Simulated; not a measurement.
**A computed series for SrO: response to strain**

Take SrO in the rock salt structure (space group Fm-3m, No. 225; a = 5.195 Å) as the base. Axes: x, y, z lie along the cube axes.

Strains are applied to the cell and any free atomic positions relax; under biaxial strain the out-of-plane vector relaxes too.

Method: plane-wave PAW DFT at the PBE level (unnamed code 420 eV), scalar-relativistic without spin-orbit coupling.

| biaxial strain, plane normal [001], relaxed out of plane (%) | out-of-plane strain (%) |
|---|---|
| -3 | 1.91 |
| -2.5 | 1.57 |
| -2 | 1.24 |
| -1.5 | 0.92 |
| -1 | ? |
| 0 | 0.00 |

Fit ε⊥ = −νε + γε² (strains in %) to the rows shown and predict the withheld row.

Least squares on the printed values gives ν = 0.59 (the biaxial Poisson response) and γ = 0.016 (largest residual 0.00 %); this predicts 0.60 %, and the run gives 0.60 %, in agreement.

Whether these cells are dynamically stable was not tested.
